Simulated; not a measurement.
Take the ilmenite-type polymorph of LiNbO₃, not the usual ferroelectric R3c phase (space group R-3, No. 148; a = 5.195 Å, c = 14.179 Å (hexagonal axes)) as the base.

The values are results of PBEsol (plane waves to 420 eV, PAW, scalar-relativistic without spin-orbit coupling), not measurements.

Base values:

| Quantity | Result |
|---|---|
| Band gap | 3.98 eV |
| Lattice parameter a | 5.195 Å |

The change: a hydrostatic pressure of 5 GPa.

### Question
Predict the new band gap.

### Answer
The band gap drops by 0.03 eV (3.98 eV → 3.95 eV).

### Question
Predict the new lattice parameter a.

### Answer
The lattice parameter a drops by 0.060 Å, from 5.195 Å to 5.135 Å.

Load acts through the strain it causes; cell and atoms are relaxed under it. Stability against distortions was not tested. No other phases were tried under pressure.

The program is a quantum-chemistry and plane-wave code.
